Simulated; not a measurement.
The reference is BAs in the zinc blende structure (space group F-43m, No. 216; a = 4.7826 Å).

Method: DFT with r2SCAN, PAW potentials and a 500 eV plane-wave cutoff, no SOC, earlier PAW set.

Base values:

The lattice parameter a is 4.783 Å, the smallest direct gap comes out as 3.44 eV and the hole mass comes out as 0.21, 0.22, 0.22 mₑ (at Γ).

It is then changed as follows: cell and atoms relaxed at a pressure of 0.3 GPa.

Question: What does the calculation give for the lattice parameter a after the change?

Answer: The lattice parameter a drops by 0.0034 Å (4.783 Å → 4.779 Å).

Question: Predict the new smallest direct gap.

Answer: The smallest direct gap is still 3.44 eV.

Question: How does this affect the hole mass?

Answer: The hole mass (degenerate bands, along [100]) stays at 0.21, 0.22, 0.22 mₑ (at Γ).

Load acts through the strain it causes; cell and atoms are relaxed under it. Effective masses come from finite differences of ±0.01 Å⁻¹. No phonon test of stability was made.
